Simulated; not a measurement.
monolayer 1H MoS2 under biaxial strain, atoms relaxed at each strain; no spin-orbit coupling. The unstrained cell has an area of 8.783 Å². With ΔE the energy over the unstrained sheet and ε the strain as a fraction, ΔE/ε² = A·(C11 + C12) + c·ε for a hexagonal sheet at rest.

These are PBE (plane waves to 420 eV, PAW) values and carry that method's errors.

```
run   strain (%)  ΔE/ε² (eV a cell)
----  ----------  -----------------
-4 %          -4               97.5
-2 %          -2                  ?
+2 %           2               86.6
+4 %           4               83.4
+6 %           6               80.3
```

Fit a straight line y = a·x + b by least squares to the 4 complete rows (x: strain (%); y: ΔE/ε² (eV a cell)).

the means are x̄ = 2.00 and ȳ = 86.950; Σ(x − x̄)² = 56.000 and Σ(x − x̄)(y − ȳ) = -97.000, so a = -1.732 and b = ȳ − a·x̄ = 90.41. The largest residual is 0.35. The intercept gives the biaxial modulus C11 + C12 = b/A = 165 N/m (1 eV/Å² = 16.02 N/m); the slope is the softening under tension.

What does the line predict for the withheld row, -2 %, and what did the calculation give?

the line gives 93.9; the calculation gave 93.7, a miss of -0.2, of the size of the fitted rows' scatter and rounding.
